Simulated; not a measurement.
Antifluorite Be2C was calculated with r²SCAN+rVV10 (PAW).

Run with plane-wave cutoff 560 eV, 14×14×14 k mesh, Fermi–Dirac smearing 0.01 eV, scalar-relativistic PAW data made under PBE.

Properties against volume:

```
V (Å³/atom)  P (GPa)  direct gap at Γ (eV)  smallest gap on the k mesh (eV)
-----------  -------  --------------------  -------------------------------
6.307          14.36                 4.770                            1.535
6.441           9.15                 4.727                            1.525
6.575           4.39                 4.684                            1.514
6.710           0.04                 4.643                            1.504
6.844          -3.93                 4.602                            1.493
6.978          -7.57                 4.562                            1.482
7.112         -10.90                 4.522                            1.471
```

The fundamental gap (1.50 eV at the equilibrium volume, with added k points) lies elsewhere than Γ–Γ.
